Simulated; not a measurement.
SiC with two functionals, strain tensor (xx, yy, zz, yz, xz, xy) = (−1.19, −0.49, −2.05, −0.39, +0.02, +0.63) %

The parent structure is SiC in the zinc blende structure (space group F-43m, No. 216; a = 4.380 Å). Axes: x, y, z lie along the cube axes.

(Cell as relaxed with PBE.)

Levels (PAW): PBE (420 eV, scalar-relativistic without spin-orbit coupling); r2SCAN (500 eV, no SOC).

Each level relaxes its own structure.

```csv
base,PBE,r2SCAN
volume per atom,10.50 Å³,10.33 Å³
lattice parameter a,4.380 Å,4.356 Å
band gap,1.37 eV,1.71 eV
```

Perturbation: strain tensor (xx, yy, zz, yz, xz, xy) = (−1.19, −0.49, −2.05, −0.39, +0.02, +0.63) %, atoms relaxed at fixed cell.

| quantity | PBE | r2SCAN |
|---|---|---|
| valence-band top at Γ (three highest levels, from the VBM) | 0.00, -0.05, -0.18 eV | 0.00, -0.05, -0.19 eV |
| energy relative to the base (free energy F) | +13 meV/atom | +14 meV/atom |
| stress (xx, yy, zz, yz, xz, xy; compression positive) | (8.55, 6.65, 10.66, 2.01, -0.07, -3.19) GPa | (9.13, 7.05, 11.44, 2.20, -0.08, -3.49) GPa |

PBE's energy relative to the base lies 0.7 meV/atom below r2SCAN's. Neither level is exact; r2SCAN is the comparison here, not a measurement.

No phonon test of stability was made.
